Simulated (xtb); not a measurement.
xtb 6.7.1, GFN2-xTB: In(NMe2)(SiMe3)2 (C[N](C)[In]([Si](C)(C)C)[Si](C)(C)C), 36 atoms. The geometry is a generated start, not checked to be a minimum at this level.

| Item | Result |
|---|---|
| method | GFN2-xTB |
| --acc | 1 (default) |
| --etemp (K) | 300 (default) |
| detailed input (--input) | none: ANC optimiser, Lindh (1995) Hessian, microcycle=20, maxdispl=1.0, hlow=0.01 (default) |
| basis functions | 90 |
| valence electrons | 72 |

The structure is relaxed from this start with --opt LEVEL for the levels crude, sloppy, loose, lax, normal, tight, vtight, extreme, once each. Up to the end of the extreme run atoms move by at most 1.9 Å along an axis.

Task: Which level is enough to come within 1 meV of the tightest end point?

Result: vtight: 221 cycles against 260, ending 0.43 meV above.

```tsv
level	cycles	energy above the extreme run (meV)	gradient norm (eV/Å)
crude	1	26	0.13
sloppy	1	26	0.13
loose	1	26	0.13
lax	7	22	0.089
normal	20	17	0.024
tight	152	4.6	0.0082
vtight	221	0.43	0.0085
extreme	260	—	0.0086
```
